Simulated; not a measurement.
**PBE against r2SCAN: Cs2AgBiBr6, isotropic strain −3.34 %**

Start from Cs₂AgBiBr₆ (space group Fm-3m, No. 225; a = 11.4769 Å).

(Cell as relaxed with PBE.)

Levels (PAW, earlier PAW set): PBE (420 eV, without spin-orbit coupling); r2SCAN (500 eV, no spin-orbit coupling).

Each level relaxes its own structure.

| base | PBE | r2SCAN |
|---|---|---|
| volume per atom | 37.79 Å³ | 36.49 Å³ |
| lattice parameter a | 11.477 Å | 11.344 Å |
| band gap | 1.33 eV | 1.67 eV |

Modification: every lattice vector is shortened by 3.34 %, atoms relaxed at fixed cell.

```tsv
quantity	PBE	r2SCAN
smallest direct gap	2.34 eV	2.75 eV
shift of the gap caused by the change	-0.17 eV	-0.20 eV
gap character	indirect, X → L	indirect, X → L
```

PBE's smallest direct gap lies 0.415 eV below r2SCAN's; PBE's shift of the gap caused by the change lies 0.024 eV above r2SCAN's; the two agree on the gap character. Neither level is exact; r2SCAN is the comparison here, not a measurement.

With Bi present, leaving out spin-orbit coupling can change the band edges. Gaps are Kohn–Sham eigenvalue differences; semilocal functionals usually give less than the measured gap. No phonon test of stability was made.
